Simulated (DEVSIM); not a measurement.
System: abrupt In0.49Ga0.51P n-p junction, at 250 K.

| layer (left to right) | material | thickness (μm) | Nd (cm⁻³) | Na (cm⁻³) | τn (s) | τp (s) |
|---|---|---|---|---|---|---|
| 1 | In0.49Ga0.51P | 0.140 | 3.9e16 | - | 1.5e-9 | 1.5e-9 |
| 2 | In0.49Ga0.51P | 9.80 | - | 1.6e16 | 1.5e-9 | 1.5e-9 |

Left contact: ohmic. Right contact: ohmic. Voltage is applied to the left contact. Recombination: SRH at mid-gap, Auger. Mobility is constant in doping.

This is a model device: material constants are rounded textbook-type values typed into the input, and sizes, dopings and lifetimes were drawn at random. Values at 300 K; Nc and Nv go as T^1.5, mobilities as T to minus their exponent, the gap by Varshni's rule with the affinity fixed.

```tsv
parameter	In0.49Ga0.51P
gap (eV)	1.89
affinity (eV)	4
permittivity	11.8
Nc (cm⁻³)	9e17
Nv (cm⁻³)	1.3e19
μn (cm²/Vs)	1500
μp (cm²/Vs)	80
T exponent of μn	1.66
T exponent of μp	2
Cn (cm⁶/s)	3e-30
Cp (cm⁶/s)	3e-30
Varshni α (eV/K)	0.0005
Varshni β (K)	250
```

DEVSIM, 1D drift-diffusion, Boltzmann statistics, complete ionisation; no tunnelling, impact ionisation, image-force lowering or self-heating.

Q: Tabulate band edges, carrier densities and field at -1.3 V on the left contact.

A: Energies count from the Fermi level of the right contact; mesh points crowd at the junctions.

```tsv
x (μm)	Ec (eV)	Ev (eV)	n (cm⁻³)	p (cm⁻³)	field (V/cm)
0.000	1.362	-0.548	3.9e16	< 1e2	220
0.01817	1.362	-0.547	3.8e16	2.1e7	330
0.04517	1.364	-0.545	3.5e16	5.4e7	1200
0.08329	1.377	-0.532	1.9e16	1.6e8	7200
0.1204	1.432	-0.477	1.5e15	2.4e9	24000
0.1391	1.488	-0.421	1.1e14	3.2e10	35000
0.1585	1.553	-0.356	5.4e12	6.5e11	31000
0.2119	1.684	-0.226	1.3e10	2.8e14	18000
0.2924	1.761	-0.149	3.5e8	9.9e15	3200
0.4405	1.771	-0.139	2.1e8	1.6e16	26
0.7129	1.771	-0.138	1.9e8	1.6e16	≈ 0
1.408	1.771	-0.138	1.4e8	1.6e16	≈ 0
2.491	1.771	-0.138	9.3e7	1.6e16	≈ 0
4.485	1.771	-0.138	4.2e7	1.6e16	≈ 0
7.495	1.771	-0.138	1.1e7	1.6e16	≈ 0
8.622	1.771	-0.138	5500000	1.6e16	≈ 0
9.234	1.771	-0.138	2800000	1.6e16	≈ 0
9.567	1.771	-0.138	1500000	1.6e16	≈ 0
9.781	1.771	-0.138	630000	1.6e16	≈ 0
9.864	1.771	-0.138	300000	1.6e16	≈ 0
9.910	1.771	-0.138	120000	1.6e16	≈ 0
9.940	1.771	-0.138	< 1e2	1.6e16	≈ 0
```
